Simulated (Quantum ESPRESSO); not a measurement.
Parameter sweep on Hf2AlSi (Amm2, 4 atoms in the cell)

```yaml
crystal:
  lattice:
    - [3.82768, 0.00000, 0.00000]
    - [0.00000, 1.89009, 5.04268]
    - [0.00000, -1.89009, 5.04268]
  atoms:
    - { symbol: Hf, position: [0.50000, 0.14618, 0.14618] }
    - { symbol: Hf, position: [0.00000, 0.85333, 0.85333] }
    - { symbol: Al, position: [0.50000, 0.42166, 0.42166] }
    - { symbol: Si, position: [0.00000, 0.57883, 0.57883] }
```

Base run A: Quantum ESPRESSO with LDA (PW92), PseudoDojo standard norm-conserving (LDA) pseudopotentials, self-consistent single point.

Its settings: ecutwfc = 60 Ry; occupations = smearing; smearing = marzari-vanderbilt; degauss = 0.0073499 Ry; potentials = {Hf: Hf.upf, Al: Al.upf, Si: Si.upf}; K_POINTS = automatic 8 8 8 0 0 0; conv_thr = 1e-10 Ry.

The starting cell comes from a database of computed structures (which also holds hypothetical and non-ambient phases and stackings), without a prior relaxation at this level. In the base run, with a pressure of about -8 GPa the cell is away from its equilibrium volume at this level.

ΔF is the free energy per atom less that of run A. 

Run A gave: pressure (GPa) -8.03; largest force (eV/Å) 0.111.

Runs:
- B: smearing: marzari-vanderbilt → gaussian; degauss: 0.0073499 Ry → 0.0036749 Ry
- C: smearing: marzari-vanderbilt → gaussian
- D: smearing: marzari-vanderbilt → fermi-dirac; degauss: 0.0073499 Ry → 0.0036749 Ry
- E: smearing: marzari-vanderbilt → fermi-dirac; degauss: 0.0073499 Ry → 0.0147 Ry
- F: smearing: marzari-vanderbilt → methfessel-paxton; degauss: 0.0073499 Ry → 0.0036749 Ry
- G: smearing: marzari-vanderbilt → methfessel-paxton; degauss: 0.0073499 Ry → 0.0147 Ry
- H: degauss: 0.0073499 Ry → 0.0036749 Ry
- I: occupations: smearing → tetrahedra_opt; smearing: marzari-vanderbilt → default; degauss: 0.0073499 Ry → default

Question: What does run I change against A?

Answer: The free energy rises by 4.1 meV/atom, the pressure moves little (-8.03 to -7.98 GPa) and the largest force moves little (0.111 to 0.109 eV/Å).

Question: What does run F change against A?

Answer: The free energy stays essentially unchanged (within 1 meV/atom), the pressure stays at -8.03 GPa and the largest force goes from 0.111 to 0.098 eV/Å.

Question: What does run C change against A?

Answer: The free energy drops by 1.5 meV/atom, the pressure moves little (-8.03 to -8.01 GPa) and the largest force goes from 0.111 to 0.105 eV/Å.

```json
[
 {"run": "A", "ΔF (meV/atom)": "0.00", "pressure (GPa)": "-8.03", "largest force (eV/Å)": "0.111"},
 {"run": "B", "ΔF (meV/atom)": "-0.44", "pressure (GPa)": "-8.03", "largest force (eV/Å)": "0.102"},
 {"run": "C", "ΔF (meV/atom)": "-1.50", "pressure (GPa)": "-8.01", "largest force (eV/Å)": "0.105"},
 {"run": "D", "ΔF (meV/atom)": "-2.3", "pressure (GPa)": "-8.00", "largest force (eV/Å)": "0.104"},
 {"run": "E", "ΔF (meV/atom)": "-32.5", "pressure (GPa)": "-7.77", "largest force (eV/Å)": "0.072"},
 {"run": "F", "ΔF (meV/atom)": "-0.05", "pressure (GPa)": "-8.03", "largest force (eV/Å)": "0.098"},
 {"run": "G", "ΔF (meV/atom)": "-0.27", "pressure (GPa)": "-8.02", "largest force (eV/Å)": "0.108"},
 {"run": "H", "ΔF (meV/atom)": "-0.02", "pressure (GPa)": "-8.03", "largest force (eV/Å)": "0.103"},
 {"run": "I", "ΔF (meV/atom)": "4.1", "pressure (GPa)": "-7.98", "largest force (eV/Å)": "0.109"}
]
```
